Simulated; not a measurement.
# MgSe: response to strain

Take MgSe in the rock salt structure (space group Fm-3m, No. 225; a = 5.4496 Å) as the base. Axes: x, y, z lie along the cube axes.

Strains are applied to the cell and any free atomic positions relax; under biaxial strain the out-of-plane vector relaxes too.

Computed with PBEsol (PAW; 420 eV plane waves; spin-orbit coupling left out).

| biaxial strain, plane normal [111], relaxed out of plane (%) | out-of-plane strain (%) |
|---|---|
| -2.5 | 1.49 |
| -2.08 | ? |
| -1.67 | 0.99 |
| -1.25 | 0.74 |
| -0.83 | 0.49 |
| -0.42 | 0.25 |
| 0 | 0.00 |

Problem. Fit ε⊥ = −νε + γε² (strains in %) to the rows shown and predict the withheld row.

Solution. Least squares on the printed values gives ν = 0.59 (the biaxial Poisson response) and γ = 0.003 (largest residual 0.00 %); this predicts 1.24 %, and the run gives 1.24 %, in agreement.

Whether these cells are dynamically stable was not tested.
